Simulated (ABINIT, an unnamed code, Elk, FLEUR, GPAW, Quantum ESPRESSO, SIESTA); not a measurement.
**One structure in several programs: FeNi3 (Pm-3m, 4 atoms in the cell)**

Self-consistent single point, at a second geometry (lattice scaled by 0.98). First geometry:

```yaml
crystal:
  lattice:
    - [3.55992, 0.00000, 0.00000]
    - [0.00000, 3.55992, 0.00000]
    - [0.00000, 0.00000, 3.55992]
  atoms:
    - { symbol: Fe, position: [0.00000, 0.00000, 0.00000], spin: 4.0 }
    - { symbol: Ni, position: [0.00000, 0.50000, 0.50000], spin: 2.0 }
    - { symbol: Ni, position: [0.50000, 0.00000, 0.50000], spin: 2.0 }
    - { symbol: Ni, position: [0.50000, 0.50000, 0.00000], spin: 2.0 }
```
(The spins are starting values, not results.)

Shared settings, as the unnamed code writes them: kpoints.mp_grid.grid = 8 8 8; scf.occupations.method = fermi_dirac; scf.occupations.width = 0.05 eV. Potentials and cutoffs stand in the table.

| code | model | ΔF from the first geometry (meV/atom) | pressure (GPa) | size of the net moment (μB/atom) | cutoff |
|---|---|---|---|---|---|
| SIESTA | GGA PBE, numerical atomic orbitals DZP, PseudoDojo PBE standard norm-conserving potentials (rewritten from UPF to PSML) | -7.2 | 3.92 | 1.22 | grid 350 Ry |
| Quantum ESPRESSO | PBE, PSlibrary PAW (PBE) pseudopotentials | 18.2 | 10.94 | 1.19 | 55 Ry |
| GPAW | PBE, GPAW PAW datasets PBE (gpaw-data 1.0.1) | 24.2 | 12.77 | 1.19 | 800 eV |
| unnamed code | PBE, PAW files | 15.5 | 10.29 | 1.19 | 420 eV |
| Elk | PBE, all-electron FP-LAPW, Elk's shipped species files, APW+lo basis with extra local orbitals | 14.7 | – | 1.19 | rgkmax 7.5 |
| FLEUR | PBE, all-electron FLAPW (FLEUR), scalar-relativistic valence | 16.7 | – | 1.17 | Kmax 3.6 1/bohr |
| ABINIT | PBE, PAW (JTH v2.0 PBE PAW) | 18.3 | 0.23 | 1.19 | 816 eV |

For ABINIT (by 10.5 GPa) the energy change implies a higher mean pressure, against the two pressures, than for the other programs. Its printed pressure thus doesn't match its own energies, while its ΔF agrees with the other plane-wave programs. The cause was not tested, so this pressure should not be taken as a PBE result.

A dash marks a value that a program does not give, or that is left out as unsure.

On the unnamed code's run: the magnetic order is the one reached from the typed start; others were not searched systematically.

The spread over the programs that give each value: ΔF from the first geometry within 31.4 meV/atom; pressure within 12.54 GPa (its low end is ABINIT's unsound value, so this is no measure of how far PBE pressures differ); size of the net moment within 0.05 μB/atom.

SIESTA uses small atom-centred bases, whose incompleteness enters pressures, forces and empty levels differently from a plane-wave cutoff. Elk and FLEUR treat all electrons, but the usual bases taken here (sphere radii, linearisation, local orbitals, empty states) were not tested for convergence, so the values are no reference for the others. The unnamed code's pressure is given at a fixed set of plane waves, as the other plane-wave codes print theirs; with its correction for the finite basis it is 10.45 GPa. In the pressure, with ABINIT left aside, Quantum ESPRESSO and the unnamed code lie within 1 GPa of each other, while GPAW lies more than 1 GPa above both and SIESTA far below them.

The starting cell comes from a database of computed structures (which also holds hypothetical and non-ambient phases and stackings), without a prior relaxation at this level. Its lattice was rescaled by a random factor within 2.5 % of one. For this run, on top of that: lattice scaled by 0.98.

Keys are those of the unnamed code.
